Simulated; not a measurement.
Consider a periodic stack without vacuum, rock-salt TiN (1 1 0) on tetragonal HfO2 (1 0 0), 1 Al on Ti sites at each interface (film strained to the substrate, started from cuts of the bulks and a machine-learned relaxation; slabs Hf16O32 and N18Ti16Al2): substrate slab Hf16O32, film N18Ti16Al2, surface cells [[0, -1], [2, 0]] and [[1, -1], [1, 2]], film strained by -2.0 and +1.2 %, outermost planes HfO/HfO and NTi/NTi as cut, which need not be the usual terminations. Its start:

```
CELL_PARAMETERS angstrom
      5.26406     0.00000    -0.02722
      0.00000     7.20873    -0.03405
     -0.12970     3.18168    24.83870
ATOMIC_POSITIONS crystal
  Hf 0.61723 0.25346 0.04268
  Hf 0.60084 0.76774 0.05487
  Hf 0.11634 0.00995 0.10611
  Hf 0.09818 0.51842 0.10338
  O  0.82306 0.99744 0.05174
  O  0.87778 0.60680 0.02516
  O  0.35375 0.02890 0.02559
  O  0.41628 0.49837 0.05935
  O  0.94383 0.27958 0.08957
  O  0.83642 0.71396 0.12305
  O  0.43973 0.16435 0.11643
  O  0.34375 0.76511 0.11876
  Hf 0.47757 0.18527 0.19885
  Hf 0.56726 0.65418 0.19220
  Hf 0.94679 0.93302 0.25951
  Hf 0.02392 0.40398 0.25335
  O  0.60871 0.92520 0.20915
  O  0.74303 0.39755 0.18858
  O  0.10161 0.02498 0.18540
  O  0.24821 0.43742 0.17905
  O  0.75531 0.17321 0.27352
  O  0.89986 0.66818 0.23929
  O  0.26068 0.16228 0.26977
  O  0.39019 0.57137 0.26344
  Hf 0.48348 0.07894 0.34136
  Hf 0.40988 0.61140 0.34185
  Hf 0.95827 0.83179 0.40404
  Hf 0.87173 0.36243 0.40391
  O  0.67708 0.83672 0.32763
  O  0.52821 0.34580 0.36116
  O  0.17161 0.85342 0.33072
  O  0.04163 0.43844 0.33339
  O  0.82016 0.08771 0.39191
  O  0.68433 0.61290 0.41501
  O  0.33325 0.98288 0.41571
  O  0.18073 0.58131 0.41400
  Hf 0.34116 0.00867 0.49644
  Hf 0.35113 0.50916 0.48453
  Hf 0.82429 0.73408 0.55997
  Hf 0.86435 0.24949 0.54245
  O  0.50523 0.72715 0.51287
  O  0.59729 0.29639 0.48038
  O  0.01824 0.83822 0.48671
  O  0.09678 0.25377 0.47391
  O  0.65775 0.00705 0.54627
  O  0.65879 0.43750 0.58826
  O  0.13607 0.04799 0.56788
  O  0.06948 0.50632 0.53785
  N  0.45753 0.12918 0.65640
  N  0.10561 0.45390 0.65497
  N  0.78677 0.78025 0.64249
  N  0.94528 0.10344 0.70502
  N  0.61061 0.43785 0.70887
  N  0.28104 0.77116 0.70552
  N  0.78397 0.74360 0.77034
  N  0.44898 0.07443 0.77084
  N  0.11132 0.41162 0.77087
  N  0.28656 0.71580 0.82941
  N  0.94918 0.05470 0.82944
  N  0.61514 0.38625 0.83097
  N  0.12246 0.35608 0.89785
  N  0.79193 0.68748 0.89175
  N  0.45072 0.03205 0.89299
  N  0.60801 0.32216 0.95787
  N  0.29911 0.67648 0.94729
  N  0.95945 0.00440 0.94371
  Ti 0.61901 0.93178 0.70652
  Ti 0.27676 0.26717 0.71084
  Ti 0.94515 0.60852 0.70801
  Al 0.76627 0.30543 0.65657
  Ti 0.42874 0.61143 0.65391
  Ti 0.13695 0.97374 0.65050
  Ti 0.95243 0.54915 0.83032
  Ti 0.61848 0.88537 0.82860
  Ti 0.28047 0.22141 0.83056
  Ti 0.11596 0.91190 0.76903
  Ti 0.77772 0.24351 0.77162
  Ti 0.44698 0.57763 0.77080
  Al 0.27275 0.14411 0.94986
  Ti 0.97666 0.52496 0.95030
  Ti 0.63573 0.84277 0.94114
  Ti 0.45570 0.52007 0.89443
  Ti 0.12422 0.86013 0.88850
  Ti 0.78510 0.20053 0.89329
```

The start was prepared with a machine-learned potential, and the result is one local minimum, with the in-plane cell held and forces under 0.04 eV/Å; both slabs can end far from their bulk forms. The HfO2 was cut from the tetragonal phase but has already left it in this start: its Hf planes are paired along the stack instead of evenly spaced.

Computed with PBE (plane waves to 420 eV, PAW). Scalar-relativistic, without spin–orbit coupling; the runs are not spin-polarised; PBE gaps are too small against experiment. Its k-point mesh 5×4×1, Fermi–Dirac width 0.05 eV.

Question: Predict the relaxed interface: its period, heights and four kinds of contact across it (Hf–Ti, O–Ti, Hf–N and Al–Hf; other kinds, such as Al–O, are not listed).

Answer: 
- period: 24.79 Å
- heights between the nearest atoms of the two slabs at the two interfaces: 1.29 and 1.49 Å
- Hf–Ti contacts across the interfaces within 1.22 times the sum of covalent radii: 11, mean 3.59 Å
- O–Ti contacts across the interfaces within 1.22 times the sum of covalent radii: 4, mean 2.14 Å
- Hf–N contacts across the interfaces within 1.22 times the sum of covalent radii: 3, mean 2.41 Å
- Al–Hf contacts across the interfaces within 1.22 times the sum of covalent radii: 2, mean 2.86 Å
